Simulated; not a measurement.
## V2AsC, response to strain

Consider V2AsC (space group P6_3/mmc, No. 194; a = 3.070 Å, c = 11.297 Å; a cell from a computed database, its experimental status unchecked). Axes: x lies along a and z along c of the hexagonal cell.

Strains are applied to the cell and any free atomic positions relax; under biaxial strain the out-of-plane vector relaxes too.

Method: PBEsol (PAW; 420 eV plane waves; no SOC).

Notes on the quantities. pressure: mean of the normal stresses, compression positive.

```json
[
 {"change": "base", "pressure": "0.0 GPa", "volume per atom": "11.52 Å³"},
 {"change": "biaxial strain −0.95 %, plane normal [001], relaxed out of plane", "pressure": "2.1 GPa", "volume per atom": "11.41 Å³"},
 {"change": "biaxial strain −0.37 %, plane normal [001], relaxed out of plane", "pressure": "…", "volume per atom": "…"},
 {"change": "biaxial strain +2.26 %, plane normal [001], relaxed out of plane", "pressure": "-4.5 GPa", "volume per atom": "11.79 Å³"},
 {"change": "isotropic strain +3.64 %", "pressure": "-18.4 GPa", "volume per atom": "12.83 Å³"}
]
```

Problem. What belongs in the blanks?

Solution. 
- biaxial strain −0.37 %, plane normal [001], relaxed out of plane, pressure: 0.8 GPa
- biaxial strain −0.37 %, plane normal [001], relaxed out of plane, volume per atom: 11.48 Å³

Without a gap, meshes like the base's 17×17×4 leave anisotropic stresses uncertain by several tenths of a GPa, and small strain energies with them. No phonon test of stability was made. Seeded moments were not kept for the base. All final runs are without spin polarisation. V2AsC has a high density of states at the Fermi level and may be magnetic at this level.
